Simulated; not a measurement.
Base system: PbS in the rock salt structure (space group Fm-3m, No. 225; a = 5.903 Å).

It is then changed as follows: the cell is scaled by 1.0333 in all directions, atoms relaxed at fixed cell.

Levels (PAW, earlier PAW set): PBEsol (420 eV, no SOC); r2SCAN (500 eV, scalar-relativistic without spin-orbit coupling); HSE06 (420 eV, spin-orbit coupling left out); HSE06+SOC (420 eV, with spin-orbit coupling).

One geometry, relaxed with PBEsol, under each level:

```json
[
 {"level": "PBEsol", "band gap": "0.53 eV", "lowest conduction level above the VBM at special points": "L 0.53 eV; W 2.24 eV; K 3.32 eV; U 3.32 eV", "electron mass": "0.17 mₑ along k, 0.15 mₑ across (at L)", "hole mass": "–", "pressure": "-4.76 GPa"},
 {"level": "r2SCAN", "band gap": "___", "lowest conduction level above the VBM at special points": "___", "electron mass": "___", "hole mass": "___", "pressure": "___"},
 {"level": "HSE06", "band gap": "1.12 eV", "lowest conduction level above the VBM at special points": "L 1.12 eV; W 2.90 eV; K 4.04 eV; Γ 5.88 eV", "electron mass": "–", "hole mass": "–", "pressure": "–"},
 {"level": "HSE06+SOC", "band gap": "0.61 eV", "lowest conduction level above the VBM at special points": "L 0.61 eV; W 2.60 eV; K 3.59 eV; Γ 4.11 eV", "electron mass": "–", "hole mass": "–", "pressure": "–"}
]
```

**Question.** Give the withheld r2SCAN results.

**Answer.** 
- r2SCAN, band gap: 0.90 eV
- r2SCAN, lowest conduction level above the VBM at special points: L 0.90 eV; W 2.59 eV; K 3.69 eV; U 3.69 eV
- r2SCAN, electron mass: 0.23 mₑ along k, 0.17 mₑ across (at L)
- r2SCAN, hole mass: 0.31 mₑ along k, 0.15 mₑ across (at L)
- r2SCAN, pressure: -3.13 GPa

Single points use the geometry relaxed with PBEsol. Their cutoffs differ, which shifts pressures a little. The hybrid gap comes from the SCF mesh plus the semilocal run's edge points and a few special points and is an upper bound. The spin-orbit shifts are approximate. Spin-orbit coupling, missing from the scalar runs, can matter with Pb. The cells carry an imposed strain or load. Effective masses come from finite differences of ±0.01 Å⁻¹. Along k means along the line from Γ to the band edge. Stability against distortions was not tested.
